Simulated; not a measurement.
Start from SnSe2 in the CdI2 type structure (space group P-3m1, No. 164; a = 3.8403 Å, c = 6.0057 Å; layered, stacked along the Cartesian z axis).

Computed with PBE-D3(BJ), no spin-orbit coupling.

Before the change:

| Item | Result |
|---|---|
| Gap character | indirect, K–Γ (79 % along) → k = (0, 0.400, 1/3) in the run's primitive reciprocal basis |
| Band gap | 0.36 eV |

The conduction-band minimum here is the lowest point of a Γ-centred 10×10×6 mesh, off the symmetry lines. The true minimum may lie between mesh points, so 0.36 eV is an upper bound for this level of theory, and a change of under 0.1 eV from it is uncertain.

Perturbation: an isotropic linear strain of +5.02 %, atoms relaxed at fixed cell.

Predict the new gap character and band gap.

The gap character changes from indirect, K–Γ (79 % along) → k = (0, 0.400, 1/3) in the run's primitive reciprocal basis to indirect, K–Γ (85 % along) → Γ; the band gap shrinks by 0.07 eV (0.36 eV → 0.29 eV).

No phonon test of stability was made. The zero or small gap of SnSe2 under isotropic strain +5.02 % can change with the level of theory.
